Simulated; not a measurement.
Input and output of a relaxation of the atoms for rock-salt KF with one atom displaced (I4mm at the start, Fm-3m undisplaced; 2 atoms in the cell).

Method of the run: PBE (plane waves, PAW).

The change in words: one atom moved by 0.15 angstrom; relax: default → atoms; relax.f_tol: default → 0.005 eV/Å. Reference geometry:
```yaml
crystal:
  lattice:
    - [0.00000, 2.68838, 2.68838]
    - [2.68838, 0.00000, 2.68838]
    - [2.68838, 2.68838, 0.00000]
  atoms:
    - { symbol: K, position: [0.00000, 0.00000, 0.00000] }
    - { symbol: F, position: [0.50000, 0.50000, 0.50000] }
```

Reference input (self-consistent single point, DFT, PBE, plane waves, default PAW files): basis.ecutwfc = 30.9 Ry; kpoints.mp_grid.grid = 8 8 8; hamiltonian.xc = pbe; hamiltonian.pseudopotentials = {kind: paw} (the program's default PAW files); scf.occupations.method = fermi_dirac; scf.occupations.width = 0.0037 Ry. This run's input differs from it in these lines:

```diff
@@ -6,3 +6,3 @@
   atoms:
-    - { symbol: K, position_ang: [0.000000, 0.000000, 0.000000] }
+    - { symbol: K, position_ang: [0.000000, 0.000000, 0.150001] }
     - { symbol: F, position_ang: [2.688375, 2.688375, 2.688375] }
@@ -17,2 +17,4 @@
   occupations: { method: fermi_dirac, width: 0.0037 Ry }
+relax:
+  f_tol: 0.005
 output:
```

Output, abridged:

```
   [... SCF lines of the steps left out ...]
relax step   1: F+E_penalty+E_count = -2348.78371099 eV  Δ(F+E_penalty+E_count) = +0.000e0 eV  max|allowed force component| = 2.407e-1 eV/Å  Δτ_max = 0.0000 Å  (6 SCF iters, dr2 threshold 6.25e-7 eV, accepted)
relax step   2: F+E_penalty+E_count = -2348.79885130 eV  Δ(F+E_penalty+E_count) = -1.514e-2 eV  max|allowed force component| = 7.723e-2 eV/Å  Δτ_max = 0.0486 Å  (6 SCF iters, dr2 threshold 3.62e-6 eV, accepted)
relax step   3: F+E_penalty+E_count = -2348.80087518 eV  Δ(F+E_penalty+E_count) = -2.024e-3 eV  max|allowed force component| = 2.525e-3 eV/Å  Δτ_max = 0.0255 Å  (6 SCF iters, dr2 threshold 3.73e-7 eV, accepted)
relax step   4: F+E_penalty+E_count = -2348.80087524 eV  Δ(F+E_penalty+E_count) = -6.598e-8 eV  max|allowed force component| = 2.570e-3 eV/Å  Δτ_max = 0.0000 Å  (3 SCF iters, accepted)
the relaxation is at rest under the 8 symmetry operations that the run kept from its start: a minimum is not shown …
Stability not checked: this state was not tested for a lower state beside it, because too few of the mixer's solves of this state at the end of the SCF gave a …
Free energy (F): -2348.800875 eV
Internal energy: -2348.800875 eV  (E = F + TS)
E sigma→0 (E₀):  -2348.800875 eV
Fermi energy:    4.486487 eV
--- Forces (eV/Å), atoms counted from 1 ---
  atom   1  K     -0.00000000     0.00000000    -0.00259352
  atom   2  F      0.00000000     0.00000000     0.00254654
   [... lines left out ...]
--- Relaxed structure (4 steps of the walk, 4 accepted, 0 SCFs on fresh bases) ---
  F+E_penalty+E_count = -2348.80087524 eV   max|allowed force component| = 2.570e-3 eV/Å
  atoms:
    - { symbol: K, position: [0.014115651138025065, 0.014115651138025065, -0.014115651138025065] }
    - { symbol: F, position: [0.513782428556958, 0.513782428556958, 0.486217571443042] }
```

The run converged. 

Summary of the result:
| Item | Result |
|---|---|
| Free energy E − TS (on the zero of these files) | -2348.8009 eV |
| Top of the valence band (on the code's own zero) | 1.33 eV |
| Gap on the k-point mesh | 6.09 eV |
| Pressure | 0.75 GPa |
| Largest force (vector length) | 0.003 eV/Å |
| Relaxation steps | 4 |

The starting cell has typed, rounded lattice constants, without a prior relaxation at this level. Its lattice was rescaled by up to half a per cent. For this run, on top of that: one atom moved by 0.15 angstrom. The relaxation keeps the symmetry of its start, so its end need not be a minimum. The program's pressure includes its estimate of the finite-basis (Pulay) stress.

Keys are those of the program.
